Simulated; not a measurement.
The reference is RbCl in the rock salt structure (space group Fm-3m, No. 225; a = 6.6138 Å). Axes: x, y, z lie along the cube axes.

The values are results of plane-wave PAW DFT at the r2SCAN level (unnamed code 500 eV), no SOC, not measurements.

For the base:

The volume per atom is 36.16 Å³ and the pressure is 0.01 GPa.

Modification: compressive biaxial strain of 2.39 % in the plane normal to [111], as in epitaxy on a mismatched substrate; the out-of-plane cell vector and the atoms relax.

How does this affect the volume per atom and pressure?

The volume per atom shrinks by 0.76 Å³ to 35.40 Å³; the pressure (mean of the normal stresses, compression positive) rises by 0.35 GPa (0.01 GPa → 0.36 GPa).

Stability against distortions was not tested.
